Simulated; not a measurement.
BeS (F-43m), PBEsol, rigid bands: N_c = 1.97e19 cm⁻³ at 300 K and an electron conductivity mass of 0.368 mₑ.

**Question.** For 1e17 electrons per cm³ at 300 K, place the Fermi level, estimate the Seebeck coefficient of a parabolic band with constant τ, and give mobility and conductivity for τ = 10 fs.

**Answer.** The level lies k_BT ln(N_c/n) = 0.137 eV below the conduction-band minimum. S ≈ −(k_B/e)[ln(N_c/n) + 5/2] = -671 μV/K, against -668 μV/K from the full bands (mean over directions). μ = eτ/m = 47.8 cm²/(V·s) and σ = neμ = 0.766 S/cm. τ is assumed, not computed.

Band transport and this doping are assumed; polarons and phonon drag are left out. Spin-orbit coupling is left out.
